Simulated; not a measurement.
Band offsets of GaN less AlN at a (001) junction, both in the zinc blende type (AlN and GaN held in this type, which need not be the stable form) on the lattice of AlN strained by -2 %, plain interfaces, from a 6/6 superlattice relaxed at PBE. Every level ran on that geometry; hybrids on coarser meshes.

Levels used, each named beside its values: PBE (plane waves to 420 eV, PAW); r2SCAN (plane waves to 500 eV, PAW); HSE06 (plane waves to 420 eV, PAW); HSE06 with spin-orbit coupling (plane waves to 420 eV, PAW). Geometries and values that name no level are of the first. Values not marked SOC have no spin–orbit coupling; PBE gaps are too small against experiment. Its k-point mesh 8×8×1, Fermi–Dirac width 0.01 eV. HSE06 ran on meshes of its own (7×7×5, 7×7×4, 6×6×1, 6×6×4); its edges and gaps are taken over the mesh and over extra points off it, mostly where PBE has its edges.

```csv
level,valence offset (eV),conduction offset (eV),alignment
PBE,+0.94,-0.59,type I
r2SCAN,+1.00,-0.72,type I
"HSE06 edges, PBE line-up",?,?,?
HSE06,?,?,–
HSE06+SOC,?,?,?
```

Q: Some entries are withheld; supply them.

A: 
- HSE06 edges, PBE line-up, valence offset (eV): +1.04
- HSE06 edges, PBE line-up, conduction offset (eV): -0.45
- HSE06 edges, PBE line-up, alignment: type I
- HSE06, valence offset (eV): +0.99
- HSE06, conduction offset (eV): -0.50
- HSE06+SOC, valence offset (eV): +1.00
- HSE06+SOC, conduction offset (eV): -0.49
- HSE06+SOC, alignment: type I

Against the last row, PBE's valence offset differs by -0.06 eV and its conduction offset by -0.10 eV (PBE less that row).
